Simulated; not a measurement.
## Predicting one run from its neighbours: the energy against the vacuum, the (111) slab of Ge (cut from a parent of space group no. 227; 6 atoms in the cell)

```xyz
6
Lattice="4.0208 0.0000 0.0000 2.0104 3.4821 0.0000 0.0000 0.0000 39.0282" Properties=species:S:1:pos:R:3 pbc="T T T"
Ge     1.5078     0.8705    15.0000
Ge     1.5078     0.8705    17.4623
Ge     3.5182     2.0312    18.2830
Ge     3.5182     2.0312    20.7452
Ge     5.5286     3.1920    21.5660
Ge     5.5286     3.1920    24.0282
```

Method: PBE (plane waves, PAW).

Base settings: basis.ecutwfc = 420 eV; kpoints.mp_grid.grid = 7 7 1; hamiltonian.xc = pbe; hamiltonian.pseudopotentials = {kind: paw} (the program's default PAW files); scf.occupations.method = fermi_dirac; scf.occupations.width = 0.01 eV.

The last step of the ladder, which sets the zero, is vacuum between outermost atoms (Å) = 30.0.

The starting cell has typed, rounded lattice constants, without a prior relaxation at this level. The slab is cut from that crystal, and its faces are unrelaxed. The cut runs through the bilayers, so each outermost atom keeps one of its four bonds, where the usual (111) face keeps three. Its lattice was rescaled by up to half a per cent. Spin polarisation is off, though cut faces can carry moments; the slab shows no gap.

The differences are negative here: closer images bind.

An empirical form: the interaction of two facing surfaces decays exponentially with the gap, by the tails of the wave functions or, on ionic faces, by the in-plane pattern of charges: ln|ΔF| = a + b·d. One k-point is taken across the vacuum.

| vacuum (Å) | size of F less the last step's (meV/atom) | ln of it |
|---|---|---|
| 3.0 | 26.75 | 3.287 |
| 4.0 | 11.67 | 2.457 |
| 5.0 | ? | ? |
| 6.0 | 2.14 | 0.761 |
| 7.0 | 0.82 | -0.198 |

Problem. Fit the line to the 4 rows given and predict the withheld one.

Solution. Means: x̄ = 5.0000, ȳ = 1.5767. Σ(x − x̄)(y − ȳ) = -8.666 and Σ(x − x̄)² = 10.00, so b = -0.8666 and a = ȳ − b·x̄ = 5.9097; the decay length is 1.15 Å. The largest residual of the fitted rows is 0.051. At x = 5.0 the line gives 1.577, that is 4.84 meV/atom. The run gave 5.10 meV/atom, a miss of 0.26 meV/atom (5 %). The table is a window of a longer ladder. The rows were chosen because the form fits them, the withheld one included, so this shows the method and is no test of the form.

Left out of this page: 7 runs of the series outside the window shown, repeating another row's setting, or not comparable.

Keys are those of the program.
